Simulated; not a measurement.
A geometry from early in the relaxation of the (100) surface of 3C silicon carbide in its 1x1 cell (cut with top plane C, bottom plane C), relaxed from an ideal cut (the real face may reconstruct), outermost plane spacing 1.10 Å in the ideal cut (one of several cuts of this face), with 1 C a cell over the bulk's ratio, from a spin-polarised start.

Host crystal: 3C silicon carbide, with a band gap (PBE, scalar-relativistic without spin-orbit coupling).

```yaml
crystal:
  lattice:
    - [3.09713, 0.00000, 0.00000]
    - [0.00000, 3.09713, 0.00000]
    - [0.00000, 0.00000, 27.00000]
  atoms:
    - { symbol: C, position: [0.00000, 0.50000, 0.30007] }
    - { symbol: Si, position: [0.50000, 0.50000, 0.33758] }
    - { symbol: C, position: [0.50000, 0.00000, 0.37848] }
    - { symbol: Si, position: [0.00000, 0.00000, 0.41885] }
    - { symbol: C, position: [0.00000, 0.50000, 0.45944] }
    - { symbol: Si, position: [0.50000, 0.50000, 0.50000] }
    - { symbol: C, position: [0.50000, 0.00000, 0.54056] }
    - { symbol: Si, position: [0.00000, 0.00000, 0.58115] }
    - { symbol: C, position: [0.00000, 0.50000, 0.62152] }
    - { symbol: Si, position: [0.50000, 0.50000, 0.66242] }
    - { symbol: C, position: [0.50000, 0.00000, 0.69993] }
```

Model: 11-atom slab, C6Si5, 11.0 Å thick at the start, 8x8x1 mesh, Fermi-Dirac 0.025 eV, dipole correction, one frame; held to the start's symmetry, so lower structures may exist; spin-polarised from one start with parallel moments (other orders not tried), no spin-orbit, no U.

**Question.** Which of the free atoms feel forces over three tenths of the largest with PBE, and what are they?

**Answer.** 

```
atom  Fx (eV/Å)    Fy     Fz
----  ---------  ----  -----
Si2        0.00  0.00  -1.30
Si10       0.00  0.00   1.30
C1         0.00  0.00   1.08
C11        0.00  0.00  -1.07
```
